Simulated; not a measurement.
A 65-atom cell of O interstitial in zinc-blende BP, charge 0, off equilibrium (a step of a relaxation). These are PBE, PAW (plane waves to 420 eV) values and carry that method's errors. 2×2×2 shifted k-points, no spin polarisation. The relaxation began from the geometry relaxed at the charge before, with small random moves. Other starts of this defect can end lower.

```
65
Lattice="9.097 0.000 0.000 0.000 0.000 -9.097 0.000 9.097 0.000" Properties=species:S:1:pos:R:3 pbc="T T T"
B      0.003    -0.005    -0.004
B     -0.002     2.271    -2.292
B      2.177     2.281    -0.037
B      2.294    -0.032    -2.298
P      1.068     3.435    -1.134
P      1.143     1.147    -3.415
P      3.431     1.115    -1.104
P      3.422     3.398    -3.447
B      0.000     4.566     0.001
B      0.007     6.829    -2.280
B      2.272     6.822    -0.009
B      2.307     4.571    -2.273
P      1.154     7.970    -1.147
P      1.146     5.693    -3.414
P      3.446     5.680    -1.121
P      3.425     7.962    -3.416
B      0.005     0.010    -4.558
B      0.003     2.278    -6.816
B      2.272     2.286    -4.550
B      2.309     0.052    -6.858
P      1.149     3.423    -5.699
P      1.153     1.143    -7.945
P      3.423     1.177    -5.642
P      3.452     3.415    -7.954
B      0.007     4.550    -4.545
B      0.017     6.833    -6.836
B      2.294     6.826    -4.556
B      2.296     4.553    -6.835
P      1.162     7.973    -5.700
P      1.149     5.694    -7.963
P      3.422     5.689    -5.696
P      3.442     7.955    -7.938
B      4.571    -0.163    -0.013
B      4.571     2.242    -2.298
B      6.841     2.291    -0.019
B      6.861     0.008    -2.260
P      5.720     3.440    -1.132
P      5.695     1.105    -3.400
P      7.937     1.152    -1.138
P      7.971     3.417    -3.417
B      4.569     4.574    -0.026
B      4.556     6.815    -2.286
B      6.843     6.815    -0.005
B      6.811     4.543    -2.306
P      5.704     7.933    -1.129
P      5.696     5.695    -3.410
P      7.962     5.688    -1.141
P      7.976     7.966    -3.415
B      4.560    -0.009    -4.543
B      4.599     2.343    -6.670
B      6.851     2.276    -4.533
B      6.880     0.010    -6.800
P      5.737     3.431    -5.598
P      5.650     1.185    -7.947
P      7.962     1.146    -5.695
P      7.937     3.418    -7.969
B      4.552     4.564    -4.530
B      4.555     6.823    -6.819
B      6.830     6.821    -4.551
B      6.811     4.580    -6.828
P      5.705     7.972    -5.693
P      5.708     5.668    -7.936
P      7.971     5.699    -5.689
P      7.971     7.969    -7.964
O      4.296     1.994     0.247
```

Which atoms (counted from 1) feel the largest forces, and how much energy is released by the end of this relaxation?


```csv
atom,Fx,Fy,Fz,size (eV/Å)
P62,-0.52,0.81,-0.78,1.24
P5,1.04,-0.03,-0.57,1.19
B60,0.49,-0.77,0.64,1.11
P37,-0.53,-0.44,-0.79,1.05
```
Relaxation lowers the energy by 4.91 eV.
